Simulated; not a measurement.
For ZrSi (Cmcm, No. 63; start mp-11322), LDA (plane waves, PAW) gives:

| Property | Result |
|---|---|
| equilibrium volume per atom | 16.91 Å³/atom |
| enthalpy of formation | -1.028 eV/atom |

Q: What does PBE-D4 (plane waves, PAW) give for the same quantities?

A: 
- equilibrium volume per atom: 17.35 Å³/atom (grows by 2.6 %)
- formation enthalpy: -1.001 eV/atom (moves by +0.027 eV/atom)

Changes are worked out from the printed values.

Unless a cell is named, each level is at its own relaxed cell (LDA 16.91, PBE-D4 17.35 Å³/atom).

Caveats: the relaxation could not lower the start's symmetry, so the cell can be a saddle point above a distorted one (LDA, PBE-D4). The program's density-functional and Hartree–Fock values are scalar-relativistic unless marked +SOC, with PAW data made under PBE.

A start named mp-… is a Materials Project structure, which can be a computed phase never made.
